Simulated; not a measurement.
# A computed series for TiO2: response to strain

Take TiO2 in the anatase structure (space group I4_1/amd, No. 141; a = 3.7698 Å, c = 9.5517 Å) as the base.

Strains are applied to the cell and any free atomic positions relax.

The values are results of PBEsol/PAW, scalar-relativistic without spin-orbit coupling, not measurements.

Notes on the quantities. energy relative to the base: free energy F.

```
change                    energy relative to the base  shortest interatomic distance
------------------------  ---------------------------  -----------------------------
base                                       0 meV/atom                     3.643 bohr
isotropic strain +0.60 %                +2.3 meV/atom                     3.668 bohr
isotropic strain +1.20 %                +8.9 meV/atom                     3.693 bohr
isotropic strain +1.80 %                 +20 meV/atom                     3.718 bohr
isotropic strain +2.40 %                 +34 meV/atom                     3.743 bohr
isotropic strain +3.00 %                 +52 meV/atom                     3.768 bohr
```

No phonon test of stability was made. The final runs are not spin-polarised.
